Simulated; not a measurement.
```xyz
10
Lattice="4.6583 0.0000 0.0000 2.3291 4.0342 0.0000 2.3291 -1.3447 4.3309" Properties=species:S:1:pos:R:3 pbc="T T T"
Al     6.9874     1.3447     4.0992
Al     4.6583     0.0000     1.9338
Al     2.3291     1.3447     0.2317
Al     4.6583     2.6894     2.3971
O      3.9436     1.4516     1.0827
O      6.0876     2.6894     1.0827
O      5.3729     1.2378     3.2481
O      7.7021     2.7963     3.2481
O      3.2289     0.0000     3.2481
O      1.6145    -0.1069     1.0827
```

No spin polarisation.

Computed with an electronic-structure code, LDA, PAW, cutoff 420 eV, scalar-relativistic without spin-orbit coupling. Settings: 9×9×9 k-points, 0.05 eV Fermi–Dirac smearing.

Problem. Predict the space group, gap character and width of the top valence band.

Solution. 
```json
{
  "space_group": "R-3c (No. 167)",
  "gap_character": "nearly direct: conduction-band minimum at Γ, valence-band maximum slightly off Γ towards F, only 0.002 eV above the valence band at Γ",
  "width_of_the_top_valence_band": "0.69 eV"
}
```

The cells carry an imposed strain or load. Stability against distortions was not tested. The cell was made from Al2O3 in the corundum structure (space group R-3c, No. 167) by this change: biaxial strain −1.50 %, plane normal [001], relaxed out of plane.
